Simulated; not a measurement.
The starting structures come from a database of crystals and need not be the phases stable at ambient conditions.

# Evanescent states of BaNiF6 (R-3m, not sure to be the ambient phase, 8 atoms a cell, 13.5 Å³ an atom) along the normal of (100)

Method: r2SCAN (plane waves, PAW).

No gap correction and no spin-orbit coupling.

Energies count from the valence-band top; κ is the least over a 6×4 mesh across the current.

| E (eV) | κ (1/Å) | where |
|---|---|---|
| 0.06 | 0.224 | off Γ |
| 0.17 | 0.383 | off Γ |
| 0.28 | 0.395 | Γ |
| 0.39 | 0.400 | Γ |
| 0.49 | 0.404 | Γ |
| 0.60 | ___ | Γ |
| 0.71 | ___ | Γ |
| 0.82 | ___ | Γ |
| 0.94 | ___ | Γ |
| 1.04 | ___ | Γ |
| 1.16 | ___ | Γ |
| 1.26 | ___ | Γ |
| 1.38 | ___ | Γ |
| 1.49 | ___ | Γ |
| 1.59 | ___ | Γ |
| 1.71 | 0.314 | Γ |
| 1.81 | 0.287 | Γ |
| 1.93 | 0.251 | Γ |
| 2.04 | 0.199 | Γ |
| 2.15 | 0.067 | Γ |

Question: Complete the blanks.

Answer: 
- 0.60, κ (1/Å): 0.407
- 0.71, κ (1/Å): 0.408
- 0.82, κ (1/Å): 0.408
- 0.94, κ (1/Å): 0.406
- 1.04, κ (1/Å): 0.399
- 1.16, κ (1/Å): 0.390
- 1.26, κ (1/Å): 0.380
- 1.38, κ (1/Å): 0.368
- 1.49, κ (1/Å): 0.353
- 1.59, κ (1/Å): 0.336
